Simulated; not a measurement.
Starting geometry of a relaxation of a model of partly ordered Al30O49 on hcp Ru (0001), as a machine-learned potential (CHGNet) left it. It is a model cell: composition and starting density were chosen by hand.

```xyz
127
Lattice="8.1642 0.0000 0.0000 0.0000 9.4272 0.0000 0.0000 0.0000 20.2264" Properties=species:S:1:pos:R:3 pbc="T T T"
Ru     0.9163     0.9634     0.2725
Ru     8.1084     3.3238     0.3980
Ru     1.1434     5.7119     0.2634
Ru     8.0391     7.9040     0.3798
Ru     3.7543     0.9640     0.3813
Ru     2.6188     3.1930     0.3007
Ru     3.7872     5.5321     0.2631
Ru     2.5606     8.1672     0.1478
Ru     6.4870     0.9176     0.3326
Ru     5.4392     3.2469     0.2600
Ru     6.5134     5.6074     0.3580
Ru     5.1473     7.8589     0.4266
Ru     7.9169     1.6895     2.4731
Ru     1.3083     4.0714     2.4357
Ru     7.9897     6.3578     2.4272
Ru     1.2553     8.7594     2.3666
Ru     2.4282     1.6735     2.4489
Ru     3.9873     3.9979     2.3342
Ru     2.5530     6.4476     2.3042
Ru     3.9434     8.7785     2.4816
Ru     5.2086     1.6935     2.4442
Ru     6.7161     4.0358     2.4447
Ru     5.2621     6.3415     2.4945
Ru     6.6801     8.7520     2.3918
Ru     1.1231     0.8307     4.6495
Ru     8.1284     3.2029     4.6413
Ru     1.2291     5.5795     4.5874
Ru     8.0621     7.9243     4.5716
Ru     3.8485     0.8995     4.6195
Ru     2.6685     3.1831     4.6395
Ru     3.8939     5.5268     4.5375
Ru     2.6074     7.9290     4.5828
Ru     6.5887     0.8474     4.6466
Ru     5.3927     3.2429     4.5986
Ru     6.6774     5.5601     4.6545
Ru     5.3420     7.9354     4.5923
Ru     7.9637     1.6436     6.7855
Ru     1.3769     3.9587     6.7548
Ru     8.0903     6.3133     6.7061
Ru     1.3038     8.6811     6.7026
Ru     2.4018     1.5522     6.8198
Ru     4.0657     3.8887     6.7102
Ru     2.6818     6.3234     6.6447
Ru     4.0586     8.7418     6.6378
Ru     5.1976     1.5890     6.6890
Ru     6.7605     3.9018     6.7530
Ru     5.3217     6.3118     6.6153
Ru     6.8172     8.6896     6.6877
Al     4.2365     7.6086    14.6262
Al     2.5647     7.5076    17.1643
Al     6.6178     4.4275    11.7883
Al     6.7530     5.8948    14.3887
Al     7.0874     3.1267    14.7234
Al     5.3970     0.0126    10.4672
Al     2.7685     3.7342    14.8878
Al     1.7989     4.4894    11.8358
Al     8.0701     8.5891    15.4296
Al     5.3463     5.3147    16.7638
Al     2.7592     2.3971     9.6941
Al     6.9323     1.4170    12.7168
Al     0.2831     0.2761     9.9770
Al     7.9746     8.2120    12.3895
Al     4.1757     2.8487    17.4793
Al     5.4992     7.1784    11.7192
Al     4.2107     1.0076    13.4715
Al     4.0762     5.3560     9.8460
Al     5.8342     7.8308    17.6564
Al     1.5976     1.6630    12.7182
Al     0.0046     5.5613    16.8511
Al     5.7147     2.5022     9.7149
Al     1.7999     6.8149     9.5377
Al     5.7540     0.8671    15.8027
Al     1.7025     0.8204    17.5636
Al     1.9297     4.2257    17.5289
Al     7.2846     2.6752    17.7721
Al     0.1401     4.4843     9.4216
Al     1.6159     6.2765    14.3259
Al     2.7928     8.0863    11.8522
O      1.6546     3.7656     8.9011
O      5.7515     1.9303    14.2109
O      6.9429     4.6182    15.8160
O      6.0633     8.7778    19.1110
O      5.7496     3.6630    18.0234
O      2.3642     2.4037    17.0462
O      7.6495     9.2391    13.8673
O      2.7408     7.1031    15.3782
O      4.4808     9.3129    14.8559
O      5.4920     5.5423    10.9286
O      2.9201     2.2377    13.9976
O      1.5186     1.1973     9.0699
O      0.1348     2.4624    13.5204
O      0.2862     6.1781     8.9261
O      0.0527     6.7460    15.2253
O      5.4418     0.4882    12.2212
O      1.4740     8.2789    10.4303
O      5.3590     6.4474    15.2578
O      1.3113     8.9916    16.3747
O      4.2982     1.3129     9.8127
O      4.2005     3.6588     9.4264
O      1.3644     7.3551    12.8654
O      6.7234     6.2948    17.6389
O      6.4864     4.3892    13.5074
O      4.8435     1.2888    17.2199
O      7.2668     1.9974    16.1374
O      4.1001     7.2656    12.9161
O      6.8517     3.6741     8.9002
O      4.2618     8.0308    10.6227
O      0.2399     1.3617    18.4771
O      1.4614     4.6177    15.7640
O      2.6391     8.8961    18.4130
O      3.2997     6.4310     8.6228
O      6.8481     6.8325    12.8906
O      1.5201     6.1664    17.7410
O      6.2953     2.7518    11.4167
O      0.1268     4.6804    11.2258
O      4.1026     4.0949    16.0709
O      4.2909     6.8955    17.5132
O      6.7558     0.9018     9.4994
O      2.1944     2.8137    11.4103
O      6.6089     8.7946    16.3874
O      2.3212     4.8486    13.4785
O      0.2211     4.0558    17.9796
O      0.2384     0.7282    11.7263
O      6.8526     8.2047    10.8885
O      3.2802     4.0677    18.6661
O      2.7768     0.2974    12.5545
O      2.5823     5.7101    10.8275
```

The numbers are results of PBE, scalar-relativistic without spin-orbit coupling (plane waves to 420 eV, PAW), not measurements. Sampling: a 2×2×1 Γ-centred mesh; Fermi-Dirac width 0.1 eV; no spin polarisation. The cell may change along c alone.

Neighbours within Ru-Ru 3.21 Å, Ru-Al 2.94 Å, Ru-O 2.33 Å, Al-Al 2.66 Å, Al-O 2.46 Å, O-O 1.58 Å count as bonded. Two cations that share two anions don't count as bonded, nor two that share one unless they lie closer than Ru-Ru 3.12 Å, Ru-Al 2.86 Å, Al-Al 2.59 Å.

### Question
What does the relaxation do?

### Answer
The energy falls by 40 meV/atom in 23 steps, and the largest force component goes from 1.12 to 0.020 eV/Å. The run converged. The volume changes by -1.5 %, to 1534.1 Å³ (the energy change holds a step of up to some meV/atom where a fresh plane-wave basis is taken at the new cell). Stress components of up to 2.6 GPa stay. Mean coordination at one set of cut-offs (metal atoms count anions alone where O, N, F or Cl are present; crystal and film together): Ru 0.19 to 0.29, Al 4.73 to 4.77, O 3.08 to 3.20.

### Question
How do the atoms move (Å, apart from the cell's own change and a common shift)?

### Answer

```json
[
 {"atom": "Al74", "dx": "-0.80", "dy": "-1.62", "dz": "-0.13"},
 {"atom": "O125", "dx": "-0.68", "dy": "-0.82", "dz": "-0.22"},
 {"atom": "O84", "dx": "0.14", "dy": "-0.77", "dz": "-0.49"},
 {"atom": "O109", "dx": "-0.41", "dy": "-0.73", "dz": "0.24"},
 {"atom": "Al75", "dx": "-0.72", "dy": "-0.31", "dz": "0.16"},
 {"atom": "O97", "dx": "-0.13", "dy": "-0.63", "dz": "0.37"},
 {"atom": "O108", "dx": "0.70", "dy": "-0.24", "dz": "0.04"},
 {"atom": "O122", "dx": "-0.39", "dy": "-0.51", "dz": "0.33"},
 {"atom": "Al73", "dx": "0.36", "dy": "-0.61", "dz": "-0.05"},
 {"atom": "O82", "dx": "0.69", "dy": "0.04", "dz": "0.05"},
 {"atom": "O117", "dx": "-0.04", "dy": "-0.56", "dz": "0.39"},
 {"atom": "O110", "dx": "0.50", "dy": "-0.38", "dz": "-0.08"},
 {"atom": "Al69", "dx": "-0.02", "dy": "-0.47", "dz": "0.39"},
 {"atom": "Al50", "dx": "-0.02", "dy": "-0.50", "dz": "0.22"},
 {"atom": "Al57", "dx": "-0.16", "dy": "-0.36", "dz": "0.37"},
 {"atom": "O85", "dx": "-0.21", "dy": "-0.09", "dz": "0.49"},
 {"atom": "O101", "dx": "0.07", "dy": "-0.24", "dz": "0.46"},
 {"atom": "O83", "dx": "-0.48", "dy": "0.01", "dz": "0.18"},
 {"atom": "Al67", "dx": "-0.07", "dy": "-0.31", "dz": "0.37"},
 {"atom": "O113", "dx": "-0.15", "dy": "-0.27", "dz": "0.37"},
 {"atom": "Al62", "dx": "-0.32", "dy": "0.17", "dz": "0.26"},
 {"atom": "O120", "dx": "-0.22", "dy": "-0.28", "dz": "0.27"},
 {"atom": "Ru41", "dx": "0.36", "dy": "0.14", "dz": "-0.22"},
 {"atom": "Ru1", "dx": "0.42", "dy": "0.10", "dz": "0.02"},
 {"atom": "Ru7", "dx": "0.30", "dy": "0.28", "dz": "-0.10"},
 {"atom": "O104", "dx": "0.28", "dy": "-0.14", "dz": "0.26"},
 {"atom": "Ru12", "dx": "0.28", "dy": "0.27", "dz": "-0.08"},
 {"atom": "O121", "dx": "-0.39", "dy": "0.06", "dz": "0.09"},
 {"atom": "Al63", "dx": "-0.29", "dy": "-0.18", "dz": "-0.19"},
 {"atom": "O112", "dx": "-0.30", "dy": "0.09", "dz": "0.21"},
 {"atom": "Al60", "dx": "-0.13", "dy": "0.34", "dz": "-0.06"},
 {"atom": "Ru9", "dx": "0.28", "dy": "0.17", "dz": "-0.16"},
 {"atom": "Ru11", "dx": "0.28", "dy": "0.15", "dz": "-0.18"},
 {"atom": "Al72", "dx": "0.23", "dy": "-0.24", "dz": "-0.13"},
 {"atom": "O90", "dx": "-0.30", "dy": "0.14", "dz": "-0.13"},
 {"atom": "O103", "dx": "0.32", "dy": "0.13", "dz": "-0.06"},
 {"atom": "O81", "dx": "-0.19", "dy": "-0.14", "dz": "0.26"},
 {"atom": "Ru17", "dx": "0.30", "dy": "0.15", "dz": "-0.10"},
 {"atom": "Al53", "dx": "0.25", "dy": "-0.03", "dz": "0.23"},
 {"atom": "Al58", "dx": "-0.19", "dy": "-0.25", "dz": "0.12"},
 {"atom": "Ru5", "dx": "0.31", "dy": "0.07", "dz": "-0.10"},
 {"atom": "O99", "dx": "-0.09", "dy": "0.15", "dz": "-0.27"},
 {"atom": "Ru37", "dx": "0.29", "dy": "0.06", "dz": "-0.11"},
 {"atom": "Ru25", "dx": "0.25", "dy": "0.16", "dz": "-0.11"},
 {"atom": "O100", "dx": "-0.23", "dy": "0.21", "dz": "0.00"},
 {"atom": "Ru33", "dx": "0.25", "dy": "0.16", "dz": "-0.08"},
 {"atom": "Ru21", "dx": "0.25", "dy": "0.11", "dz": "-0.14"},
 {"atom": "Ru45", "dx": "0.27", "dy": "0.09", "dz": "-0.08"},
 {"atom": "Ru23", "dx": "0.19", "dy": "0.14", "dz": "-0.18"},
 {"atom": "Ru29", "dx": "0.26", "dy": "0.11", "dz": "-0.07"},
 {"atom": "Ru13", "dx": "0.23", "dy": "0.11", "dz": "-0.13"},
 {"atom": "O105", "dx": "-0.27", "dy": "-0.01", "dz": "0.07"},
 {"atom": "O102", "dx": "0.26", "dy": "0.00", "dz": "0.07"},
 {"atom": "O86", "dx": "0.02", "dy": "-0.23", "dz": "0.14"},
 {"atom": "Ru4", "dx": "0.13", "dy": "0.19", "dz": "-0.14"},
 {"atom": "Ru3", "dx": "0.22", "dy": "0.08", "dz": "-0.14"},
 {"atom": "Ru15", "dx": "0.18", "dy": "0.14", "dz": "-0.14"},
 {"atom": "Ru31", "dx": "0.21", "dy": "0.16", "dz": "-0.05"},
 {"atom": "Al59", "dx": "-0.19", "dy": "0.11", "dz": "-0.14"},
 {"atom": "Al77", "dx": "-0.06", "dy": "0.24", "dz": "-0.08"},
 {"atom": "O93", "dx": "-0.01", "dy": "-0.25", "dz": "0.06"},
 {"atom": "Al55", "dx": "-0.25", "dy": "0.01", "dz": "0.03"},
 {"atom": "O115", "dx": "-0.14", "dy": "0.17", "dz": "-0.13"},
 {"atom": "O96", "dx": "-0.07", "dy": "-0.07", "dz": "0.23"},
 {"atom": "O124", "dx": "-0.18", "dy": "0.08", "dz": "0.14"},
 {"atom": "Al76", "dx": "-0.12", "dy": "0.14", "dz": "-0.15"},
 {"atom": "O89", "dx": "0.03", "dy": "0.18", "dz": "-0.16"},
 {"atom": "O114", "dx": "-0.10", "dy": "0.21", "dz": "-0.07"},
 {"atom": "O79", "dx": "-0.11", "dy": "0.14", "dz": "-0.15"},
 {"atom": "O119", "dx": "-0.17", "dy": "0.12", "dz": "-0.11"},
 {"atom": "O116", "dx": "-0.21", "dy": "-0.09", "dz": "-0.04"},
 {"atom": "O98", "dx": "-0.17", "dy": "0.15", "dz": "-0.04"},
 {"atom": "Ru35", "dx": "0.16", "dy": "0.13", "dz": "-0.11"},
 {"atom": "Al64", "dx": "-0.20", "dy": "0.07", "dz": "0.07"},
 {"atom": "O94", "dx": "-0.08", "dy": "0.21", "dz": "0.04"},
 {"atom": "Ru6", "dx": "0.07", "dy": "0.20", "dz": "-0.09"},
 {"atom": "O92", "dx": "-0.08", "dy": "0.15", "dz": "-0.15"},
 {"atom": "Ru47", "dx": "0.16", "dy": "0.15", "dz": "-0.04"},
 {"atom": "Al56", "dx": "-0.19", "dy": "0.10", "dz": "-0.02"},
 {"atom": "Ru30", "dx": "0.07", "dy": "0.17", "dz": "-0.11"},
 {"atom": "O123", "dx": "-0.18", "dy": "0.00", "dz": "0.12"},
 {"atom": "Al78", "dx": "-0.18", "dy": "0.11", "dz": "-0.02"},
 {"atom": "Ru43", "dx": "0.13", "dy": "0.14", "dz": "-0.08"},
 {"atom": "O88", "dx": "-0.19", "dy": "0.07", "dz": "0.06"},
 {"atom": "O106", "dx": "-0.11", "dy": "0.10", "dz": "-0.14"},
 {"atom": "Al52", "dx": "-0.08", "dy": "-0.07", "dz": "0.17"},
 {"atom": "Ru27", "dx": "0.15", "dy": "0.12", "dz": "-0.08"},
 {"atom": "Al54", "dx": "-0.16", "dy": "0.12", "dz": "0.03"},
 {"atom": "O107", "dx": "-0.15", "dy": "0.13", "dz": "0.06"},
 {"atom": "Ru46", "dx": "0.04", "dy": "0.17", "dz": "-0.11"},
 {"atom": "Ru40", "dx": "0.08", "dy": "0.16", "dz": "-0.09"},
 {"atom": "Ru24", "dx": "0.16", "dy": "0.12", "dz": "0.05"},
 {"atom": "Al51", "dx": "-0.07", "dy": "0.19", "dz": "0.04"},
 {"atom": "Al70", "dx": "-0.12", "dy": "0.13", "dz": "-0.10"},
 {"atom": "Ru20", "dx": "0.12", "dy": "0.10", "dz": "-0.12"},
 {"atom": "Ru8", "dx": "0.18", "dy": "-0.01", "dz": "0.08"},
 {"atom": "O80", "dx": "0.12", "dy": "0.06", "dz": "0.14"},
 {"atom": "Ru39", "dx": "0.12", "dy": "0.15", "dz": "-0.05"},
 {"atom": "Ru10", "dx": "-0.04", "dy": "0.17", "dz": "-0.08"},
 {"atom": "O95", "dx": "-0.09", "dy": "0.13", "dz": "-0.11"},
 {"atom": "Ru22", "dx": "0.07", "dy": "0.11", "dz": "-0.13"},
 {"atom": "Ru26", "dx": "0.05", "dy": "0.15", "dz": "-0.10"},
 {"atom": "Ru18", "dx": "0.09", "dy": "0.16", "dz": "-0.04"},
 {"atom": "Al61", "dx": "-0.17", "dy": "0.05", "dz": "0.04"},
 {"atom": "Ru42", "dx": "0.06", "dy": "0.17", "dz": "-0.03"},
 {"atom": "Ru32", "dx": "0.11", "dy": "0.12", "dz": "-0.08"},
 {"atom": "Ru2", "dx": "0.01", "dy": "0.08", "dz": "-0.16"},
 {"atom": "Ru28", "dx": "0.13", "dy": "0.12", "dz": "-0.02"},
 {"atom": "Ru36", "dx": "0.11", "dy": "0.11", "dz": "-0.08"},
 {"atom": "O118", "dx": "-0.17", "dy": "0.05", "dz": "-0.01"},
 {"atom": "Al71", "dx": "-0.07", "dy": "0.12", "dz": "-0.10"},
 {"atom": "Ru14", "dx": "0.05", "dy": "0.10", "dz": "-0.13"},
 {"atom": "Ru19", "dx": "0.16", "dy": "0.05", "dz": "-0.03"},
 {"atom": "Ru38", "dx": "0.05", "dy": "0.12", "dz": "-0.11"},
 {"atom": "O127", "dx": "-0.13", "dy": "0.11", "dz": "-0.02"},
 {"atom": "O111", "dx": "-0.02", "dy": "0.15", "dz": "-0.04"},
 {"atom": "Al66", "dx": "-0.13", "dy": "0.08", "dz": "-0.03"},
 {"atom": "Ru16", "dx": "0.10", "dy": "0.10", "dz": "-0.03"},
 {"atom": "Ru48", "dx": "-0.01", "dy": "0.13", "dz": "-0.06"},
 {"atom": "Ru34", "dx": "0.06", "dy": "0.10", "dz": "-0.06"},
 {"atom": "Al65", "dx": "-0.07", "dy": "0.07", "dz": "0.08"},
 {"atom": "Ru44", "dx": "0.05", "dy": "0.08", "dz": "-0.06"},
 {"atom": "O126", "dx": "-0.07", "dy": "0.07", "dz": "0.04"},
 {"atom": "Al49", "dx": "-0.02", "dy": "-0.07", "dz": "0.08"},
 {"atom": "Al68", "dx": "-0.02", "dy": "0.08", "dz": "-0.03"},
 {"atom": "O91", "dx": "0.04", "dy": "-0.01", "dz": "0.05"},
 {"atom": "O87", "dx": "0.00", "dy": "-0.03", "dz": "0.02"}
]
```
